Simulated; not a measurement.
Start from MnSi (space group P2_13, No. 198; ferromagnetic).

```xyz
8
Lattice="4.5603 0.0000 0.0000 0.0000 4.5603 0.0000 0.0000 0.0000 4.5603" Properties=species:S:1:pos:R:3 pbc="T T T"
Mn     0.6343     0.6343     0.6343
Mn     2.9144     1.6458     3.9260
Mn     3.9260     2.9144     1.6458
Mn     1.6458     3.9260     2.9144
Si     3.8546     3.8546     3.8546
Si     1.5745     2.9858     0.7057
Si     0.7057     1.5745     2.9858
Si     2.9858     0.7057     1.5745
```

Cartesian axes are those of the cell as printed.

Computed with r2SCAN, spin-orbit coupling left out, earlier PAW set.

Base values:

| Property | Result |
|---|---|
| Pressure | 0.0 GPa |
| Shortest interatomic distance | 2.321 Å |
| Largest site moment | 2.19 μB |

It is then changed as follows: uniaxial strain ε_zz = +0.24 %, all other strain components held at zero, atoms relaxed at fixed cell.

**Question.** Estimate the effect on the pressure, shortest interatomic distance and largest site moment.

**Answer.** The pressure (mean of the normal stresses, compression positive) goes from zero to -0.4 GPa; the shortest interatomic distance hardly moves (2.321 Å against 2.322 Å); the largest site moment hardly moves (2.19 μB against 2.20 μB).

Other magnetic orders, which the real material may have, were not ruled out. Stability against distortions was not tested.
